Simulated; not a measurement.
Start from AlSb in the zinc blende structure (space group F-43m, No. 216; a = 6.1570 Å). Axes: x, y, z lie along the cube axes.

Level of theory: PBEsol, PAW, cutoff 420 eV, without spin-orbit coupling.

A first run, uniaxial strain ε_zz = −1.01 %, gives secant values C11 ≈ 81 GPa and C12 ≈ 42 GPa from its stress. A second run applies isotropic strain −2.18 %.

**Question.** What does linear elasticity predict for the bulk modulus −ΔP/(ΔV/V₀) in the second run, and what does the run give?

**Answer.** Linear elasticity: (C11 + 2 C12)/3 = 55 GPa. The run gives 64 GPa; any difference comes from nonlinear terms at these strains and numerical noise.

Stability against distortions was not tested.
